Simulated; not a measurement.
# A computed series for TlInTe2: pressure series

Start from TlInTe2 (space group I4/mcm, No. 140; a = 8.403 Å, c = 7.133 Å).

Cell and atoms are relaxed at each pressure.

Levels (PAW): PBEsol (420 eV, no SOC); HSE06 (420 eV, no SOC).

Band gaps by level, all at the geometries relaxed with PBEsol:

```csv
case,PBEsol,HSE06
base,0.27 eV,0.81 eV
pressure −1 GPa,0.47 eV,(withheld)
pressure 0.3 GPa,0.22 eV,(withheld)
pressure 0.7 GPa,0.15 eV,0.67 eV
pressure 1.5 GPa,zero,(withheld)
```

### Question
What belongs in the blanks?

### Answer

- pressure −1 GPa, HSE06: 1.03 eV
- pressure 0.3 GPa, HSE06: 0.75 eV
- pressure 1.5 GPa, HSE06: 0.52 eV

Single points use the geometry relaxed with PBEsol. The hybrid gap comes from the SCF mesh plus the semilocal run's edge points and a few special points and is an upper bound. With Te and Tl present, leaving out spin-orbit coupling can change the band edges. Load acts through the strain it causes; cell and atoms are relaxed under it. Whether these cells are dynamically stable was not tested. The final runs are not spin-polarised. Gaps under 0.05 eV, about the width of the smearing, are given as zero. A zero or small gap of TlInTe2 can be the functional's error rather than a property of the material.
